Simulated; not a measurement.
Base system: YN in the rock salt structure (space group Fm-3m, No. 225; a = 4.8957 Å). Axes: x, y, z lie along the cube axes.

Level of theory: r2SCAN (PAW, no spin-orbit coupling).

Base values:

The valence-band top at Γ comes out as 0.00, 0.00, 0.00 eV and the shortest interatomic distance is 2.448 Å. The valley order is X along ⟨100⟩ 0.58 eV.

Now apply this change: uniaxial strain ε_zz = −2.50 %, all other strain components held at zero, atoms relaxed at fixed cell.

Predict the new valence-band top at Γ, shortest interatomic distance, energy relative to the base and valley order.

The valence-band top at Γ (three highest levels, from the VBM) changes from 0.00, 0.00, 0.00 eV to 0.00, -0.12, -0.12 eV; the shortest interatomic distance shrinks by 0.061 Å (2.448 Å → 2.387 Å); the energy rises by 11 meV/atom; the valley order (the lowest conduction-band minima on the path, energy above the VBM, named in the base's zone) goes from X along ⟨100⟩ 0.58 eV to X along [001] 0.40 eV; X along [100] 0.48 eV.

The levels and masses belong to the bands next to the band gap. Whether these cells are dynamically stable was not tested.
